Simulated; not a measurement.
**Effect of pressure 9 GPa on C**

Take C in the diamond structure (space group Fd-3m, No. 227; a = 3.5603 Å) as the base.

Perturbation: a hydrostatic pressure of 9 GPa.

Level of theory: r2SCAN, no spin-orbit coupling. Settings: 16×16×16 k-points, 0.05 eV Fermi–Dirac smearing.

| quantity | base | changed | shift |
|---|---|---|---|
| volume per atom | 5.64 Å³ | 5.53 Å³ | -0.11 Å³ |
| density | 3.54 g/cm³ | 3.60 g/cm³ | +0.069 g/cm³ |
| lattice parameter a | 3.560 Å | 3.537 Å | -0.023 Å |
| shortest interatomic distance | 1.542 Å | 1.532 Å | -0.010 Å |
| enthalpy H = E + PV relative to the base's energy | – | +0.31 eV/atom | – |
| band gap | 4.36 eV | 4.41 eV | +0.05 eV |
| gap character | indirect, Γ → Γ–X (71 % along) | indirect, Γ → Γ–X (71 % along) | – |
| smallest direct gap | 5.90 eV | 5.95 eV | +0.05 eV |
| mean gap deformation potential ΔEg/Δln V | – | -2.4 eV | – |
| width of the top valence band | 8.75 eV | 8.92 eV | +0.17 eV |
| electron mass | 0.28 mₑ across (off the special points) | 0.27 mₑ across (off the special points) | – |
| hole mass (degenerate bands, along [100]) | 0.28, 0.28, 0.47 mₑ (at Γ) | 0.27, 0.27, 0.48 mₑ (at Γ) | – |

Load acts through the strain it causes; cell and atoms are relaxed under it. Effective masses come from finite differences of ±0.01 Å⁻¹. Across means at right angles to the line from Γ to the band edge. Stability against distortions was not tested. No other phases were tried under pressure.
